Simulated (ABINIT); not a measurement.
**Input and output of a self-consistent single point for ZrCl₃ (R-3, 8 atoms in the cell) (ABINIT)**

Level of theory: LDA (PW92), norm-conserving pseudopotentials (PseudoDojo nc-sr-04 LDA standard) (plane waves; ABINIT).

This input was run:

```
# ZrCl3, PseudoDojo nc-sr-04 LDA standard
pp_dirpath "./"
pseudos "Zr.upf, Cl.upf"
acell 3*1.0 Angstrom
rprim
         3.1315599922    1.8080070045    6.5372630000
        -3.1315599922    1.8080070045    6.5372630000
        -0.0000000000   -3.6160140090    6.5372630000
natom 8
ntypat 2
znucl 40 17
typat 1 1 2 2 2 2 2 2
xcart
        -0.0000000000   -0.0000000000   24.7066556675
        -0.0000000000   -0.0000000000   12.3542543565
        -1.9036349214   -3.4185513872   21.8340645315
         1.9036349214    3.4185513872   15.2268454924
         3.9123698062    0.0606794921   21.8340645315
        -3.9123698062   -0.0606794921   15.2268454924
        -2.0087348848    3.3578718951   21.8340645315
         2.0087348848   -3.3578718951   15.2268454924
ecut 70 Ry
nsppol 2
spinat
      0 0 1
      0 0 1
      0 0 0
      0 0 0
      0 0 0
      0 0 0
      0 0 0
      0 0 0
occopt 3
tsmear 0.1 eV
nband 43
kptopt 1
ngkpt 4 4 4
nshiftk 1
shiftk 0 0 0
nstep 60
tolvrs 1.0e-10
prtwf 0
prtden 0
enunit 1
```

Log, with long lists cut:

```
 Symmetries : space group R-3 (#148); Bravais hR (rhombohedral)

 -outvars: echo values of preprocessed input variables --------
            acell      1.8897261329E+00  1.8897261329E+00  1.8897261329E+00 Bohr
             ecut      3.50000000E+01 Hartree
           enunit           1
              ixc       -1012
         kptrlatt        4    0    0      0    4    0      0    0    4
          kptrlen      4.73423260E+01
            natom           8
            nband          43
            ngfft          80      80      80
             nkpt          14
           nspden           2
           nsppol           2
            nstep          60
             nsym           6
           ntypat           2
           occopt           3
            rprim      3.1315599922E+00  1.8080070045E+00  6.5372630000E+00
                      -3.1315599922E+00  1.8080070045E+00  6.5372630000E+00
                      -0.0000000000E+00 -3.6160140090E+00  6.5372630000E+00
          spgroup         148
           spinat      0.0000000000E+00  0.0000000000E+00  1.0000000000E+00
                       0.0000000000E+00  0.0000000000E+00  1.0000000000E+00
                       0.0000000000E+00  0.0000000000E+00  0.0000000000E+00
                       0.0000000000E+00  0.0000000000E+00  0.0000000000E+00
                       0.0000000000E+00  0.0000000000E+00  0.0000000000E+00
                       0.0000000000E+00  0.0000000000E+00  0.0000000000E+00
                       0.0000000000E+00  0.0000000000E+00  0.0000000000E+00
                       0.0000000000E+00  0.0000000000E+00  0.0000000000E+00
           tolvrs      1.00000000E-10
           tsmear      3.67493254E-03 Hartree
            typat      1  1  2  2  2  2  2  2
             xred      6.6664999709E-01  6.6664999709E-01  6.6664999709E-01
                       3.3334999854E-01  3.3334999854E-01  3.3334999854E-01
   [... lines left out ...]
                       7.7339999661E-02  7.3845999677E-01  4.1677999818E-01
                       5.8321999745E-01  9.2265999597E-01  2.6153999886E-01
                       4.1677999818E-01  7.7339999661E-02  7.3845999677E-01
            znucl       40.00000   17.00000

== DATASET  1 ==================================================================

 Real(R)+Recip(G) space primitive vectors, cartesian coordinates (Bohr,Bohr^-1):
 R(1)=  5.9177908  3.4166381 12.3536367  G(1)=  0.0844910  0.0487809  0.0269826
 R(2)= -5.9177908  3.4166381 12.3536367  G(2)= -0.0844910  0.0487809  0.0269826
 R(3)=  0.0000000 -6.8332762 12.3536367  G(3)=  0.0000000 -0.0975618  0.0269826
 Unit cell volume ucvol=  1.4986653E+03 bohr^3
 Angles (23,13,12)=  4.95655178E+01  4.95655178E+01  4.95655178E+01 degrees

 getcut: wavevector=  0.0000  0.0000  0.0000  ngfft=  80  80  80
         ecut(hartree)=     35.000   => boxcut(ratio)=   2.12780

12 -1012 2 -1 1584                            pspcod,pspxc,lmax,lloc,mmax
     nproj     2     2     2

12 -1012 2 -1 1016                            pspcod,pspxc,lmax,lloc,mmax
     nproj     2     2     2

   6.01001046E+03                                ecore*ucvol(ha*bohr**3)

_setup2: Arith. and geom. avg. npw (full set) are   14819.047   14819.038
--- !BeginCycle
solver: {iscf: 7, nstep: 60, nline: 4, wfoptalg: 0, }
tolerances: {tolvrs: 1.00E-10, }
...

     iter   Etot(hartree)     deltaE(h) residm    vres2    magn
 ETOT  1  -200.08444117221    -2.00E+02 7.03E-02 8.69E+02 1.078
 ETOT  2  -200.22719018103    -1.43E-01 4.27E-02 1.17E+03 1.135
 ETOT  3  -200.26404937463    -3.69E-02 1.95E-02 4.74E+00 1.094
 ETOT  4  -200.26417561541    -1.26E-04 3.77E-03 6.78E+00 1.049
 ETOT  5  -200.26428951833    -1.14E-04 1.85E-03 4.47E-01 0.985
 ETOT  6  -200.26432685776    -3.73E-05 7.82E-04 1.34E-01 0.921
   [... 11 lines left out ...]
 ETOT 18  -200.26452033552    -2.66E-11 2.74E-05 1.02E-07 0.000
 ETOT 19  -200.26452033553    -6.99E-12 4.05E-05 1.67E-08 0.000
 ETOT 20  -200.26452033555    -1.70E-11 2.11E-05 3.95E-09 0.000
 ETOT 21  -200.26452033555    -7.47E-12 3.08E-05 9.40E-10 0.000
 ETOT 22  -200.26452033555     6.88E-12 1.59E-05 7.45E-11 0.000
 At SCF step   22       vres2   =  7.45E-11 < tolvrs=  1.00E-10 =>converged.

 Cartesian components of stress tensor (hartree/bohr^3)
  sigma(1 1)=  1.71151063E-04  sigma(3 2)=  0.00000000E+00
  sigma(2 2)=  1.71151063E-04  sigma(3 1)=  0.00000000E+00
  sigma(3 3)=  1.45055059E-04  sigma(2 1)=  0.00000000E+00

 Integrated electronic and magnetization densities in atomic spheres:
 Radius=ratsph(iatom), smearing ratsm=  0.0000. Diff(up-dn)=approximate z local magnetic moment.
 Atom    Radius    up_density   dn_density  Total(up+dn)  Diff(up-dn)
    1   2.00000     4.159359     4.159357      8.318716     0.000001
    2   2.00000     4.159359     4.159357      8.318716     0.000001
    3   2.00000     2.524916     2.524916      5.049832     0.000000
    4   2.00000     2.524916     2.524916      5.049832     0.000000
    5   2.00000     2.524916     2.524916      5.049832     0.000000
    6   2.00000     2.524916     2.524916      5.049832     0.000000
    7   2.00000     2.524916     2.524916      5.049832     0.000000
    8   2.00000     2.524916     2.524916      5.049832     0.000000
  Sum:             23.468215    23.468211     46.936426     0.000003
 Total magnetization (from the atomic spheres):             0.000003
 Total magnetization (exact up - dn):                       0.000007

 ----iterations are completed or convergence reached----

 reduced coordinates (array xred) for    8 atoms
       0.666649997087      0.666649997087      0.666649997087
       0.333349998543      0.333349998543      0.333349998543
       0.261539998857      0.583219997451      0.922659995970
       0.738459996773      0.416779998179      0.077339999661
       0.922659995970      0.261539998857      0.583219997451
       0.077339999661      0.738459996773      0.416779998179
       0.583219997451      0.922659995970      0.261539998857
       0.416779998179      0.077339999661      0.738459996773
 cartesian forces (eV/Angstrom) at end:
    1      0.00000000000000    -0.00000000000000    -0.00344350242674
    2      0.00000000000000    -0.00000000000000     0.00344350242674
   [... lines left out ...]
 Fermi (or HOMO) energy (eV) =   3.68996   Average Vxc (eV)=  -8.91106
   [... lines left out ...]
 -46.71728  -46.69980  -24.90649  -24.90649  -24.79118  -24.76365  -24.76365  -24.72741
 -13.20543  -12.59455  -12.59455  -12.58120  -12.43938  -12.43938   -2.73892   -2.38683
  -2.13755   -2.13755   -1.89898   -1.89898   -1.58958   -1.58958   -1.43414   -1.31246
  -1.27587   -1.27587   -0.82145   -0.16597   -0.03432   -0.03432    0.14689    0.14689
   4.08284    4.12952    4.12952    4.65534    4.65534    4.74396    6.30391    6.31920
   6.31920    6.96789    6.96789
 prteigrs : prtvol=0 or 1, do not print more k-points.

--- !EnergyTerms
comment             : Components of total free energy in Hartree
kinetic             :  6.18749447996056E+01
hartree             :  5.34800922128575E+01
xc                  : -4.65971195709741E+01
Ewald energy        : -1.19487736499621E+02
psp_core            :  4.01024188380292E+00
local_psp           : -1.77571806377209E+02
non_local_psp       :  2.40360200360799E+01
internal            : -2.00255363515458E+02
'-kT*entropy'       : -9.15682008971123E-03
total_energy        : -2.00264520335548E+02
total_energy_eV     : -5.44947473638937E+03
band_energy         : -2.47760204192995E+01
...

-Cartesian components of stress tensor (GPa)         [Pressure= -4.7795E+00 GPa]
- sigma(1 1)=  5.03543728E+00  sigma(3 2)=  0.00000000E+00
- sigma(2 2)=  5.03543728E+00  sigma(3 1)=  0.00000000E+00
- sigma(3 3)=  4.26766646E+00  sigma(2 1)=  0.00000000E+00

 Calculation completed.
```

The run converged in 22 iterations.

The starting cell comes from a database of computed structures (which also holds hypothetical and non-ambient phases and stackings), without a prior relaxation at this level. The starting moments vanished: the run ended non-magnetic. With a pressure of about -5 GPa the cell is away from its equilibrium volume at this level.

Cost on one core of a shared machine: roughly 50 min.
